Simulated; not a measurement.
Consider BaTe in the rock salt structure (space group Fm-3m, No. 225; a = 7.0644 Å). Axes: x, y, z lie along the cube axes.

Computed with PBE/PAW, no spin-orbit coupling.

It is then changed as follows: an isotropic linear strain of −2.00 %; the atoms relax in the strained cell.

Predict the stress tensor and what it implies for the stiffness.

Stress of the strained cell less that of the base (GPa, compression positive):
```
   1.98    0.00    0.00
   0.00    1.98    0.00
   0.00    0.00    1.98
```

Then B = −ΔP/(ΔV/V₀) with ΔV/V₀ = -0.0588 gives secant stiffness values (nonlinear terms included at this strain): B ≈ 34 GPa.

As a check, the harmonic strain energy −½ V₀ Δσ:ε is 16 meV/atom; the computed energy rise is 15 meV/atom.

Stability against distortions was not tested.
